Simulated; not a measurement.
Starting geometry of a relaxation of a model of amorphous Hf18O41Ta2, as a machine-learned potential (CHGNet) left it. It is a model cell: composition and starting density were chosen by hand, and all elements were melted together.

```xyz
61
Lattice="9.2484 0.0000 0.0000 0.0000 9.2484 0.0000 0.0000 0.0000 9.2484" Properties=species:S:1:pos:R:3 pbc="T T T"
Hf     3.9033     0.8061     6.6155
Hf     8.0682     6.1204     7.5878
Hf     2.2472     6.8903     7.1302
Hf     4.3409     5.0881     0.9672
Hf     5.1504     4.1172     7.2279
Hf     5.8991     8.0337     8.9769
Hf     6.2903     4.5777     3.7501
Hf     4.8123     1.0134     2.9833
Hf     7.8927     0.2424     2.1222
Hf     0.4136     4.7387     4.9319
Hf     2.6778     8.3337     1.3116
Hf     3.9424     6.7014     4.3244
Hf     1.9739     3.7710     8.1065
Hf     7.2937     3.6086     0.4332
Hf     8.8667     6.4383     1.8190
Hf     0.4945     0.2978     8.1995
Hf     7.3816     8.0005     5.0204
Hf     1.3315     2.2154     1.7126
O      7.7196     7.8340     0.7303
O      6.0397     5.9146     8.3157
O      7.3245     3.9066     7.5166
O      3.6885     7.9232     6.0688
O      3.7515     8.2884     3.1344
O      8.3107     6.1779     5.5819
O      2.4968     3.9669     0.8494
O      4.1373     5.2924     2.9116
O      0.5574     2.9430     6.1279
O      5.7432     2.0836     6.3337
O      2.0554     6.0682     5.0786
O      8.3239     2.2982     1.6061
O      8.6261     5.1574     0.1890
O      3.4073     5.3684     7.9708
O      5.2873     3.4752     9.2360
O      8.4604     7.8750     3.2612
O      6.4329     4.9705     1.7060
O      1.8180     0.6656     6.5942
O      0.3066     7.5866     7.6327
O      1.4296     3.2635     3.7215
O      0.8464     5.1765     7.1847
O      6.0130     6.7939     4.2123
O      5.0124     4.8775     5.4174
O      8.0010     1.4477     8.1412
O      0.5406     0.9393     3.3190
O      1.5201     6.8025     1.7376
O      6.9759     7.8856     7.0768
O      4.3376     7.1453     0.7304
O      5.4603     2.8487     3.1180
O      1.1810     2.1524     8.9028
O      6.5532     0.3043     3.8771
O      7.6697     3.5121     4.9076
O      3.4522     2.8304     7.1562
O      2.4495     8.3944     8.5503
O      0.6341     0.1250     0.9996
O      8.6204     0.6341     5.6649
O      5.9606     0.3099     1.3838
O      3.2846     1.3461     4.6179
O      3.0425     1.1468     1.7549
O      8.5722     5.0915     3.2184
O      4.9022     0.2091     8.1333
Ta     1.3458     1.6076     4.8595
Ta     7.6439     2.1847     6.3569
```

Computed with PBE, scalar-relativistic without spin-orbit coupling (plane waves to 420 eV, PAW). Sampling: the zone centre alone; Fermi-Dirac width 0.02 eV; no spin polarisation. The cell may change its shape at fixed volume.

Neighbours within Hf-Hf 3.34 Å, Hf-O 2.92 Å, Hf-Ta 3.23 Å, O-O 1.58 Å, O-Ta 2.60 Å, Ta-Ta 3.12 Å count as bonded. Two cations that share two anions don't count as bonded, nor two that share one unless they lie closer than Hf-Hf 3.25 Å, Hf-Ta 3.15 Å, Ta-Ta 3.04 Å.

Question: What does the relaxation do?

Answer: The energy falls by 12 meV/atom in 13 steps, and the largest force component goes from 0.42 to 0.012 eV/Å. The calculation finished and met its thresholds. Stress components of up to 2.6 GPa stay. Mean coordination at one set of cut-offs (metal atoms count anions alone where O, N, F or Cl are present): Hf 6.44 to 6.56, O 3.12 to 3.17, Ta 6.00 to 6.00.

Question: Which 6 atoms move most, and how (Å, apart from the cell's own change and a common shift)?

Answer: 
| atom | dx | dy | dz |
|---|---|---|---|
| O31 | 0.19 | -0.26 | -0.08 |
| Hf14 | 0.09 | -0.20 | -0.17 |
| Hf15 | -0.17 | -0.19 | -0.03 |
| Hf13 | -0.09 | 0.13 | 0.15 |
| O44 | -0.14 | -0.06 | -0.14 |
| O37 | -0.02 | 0.09 | -0.18 |
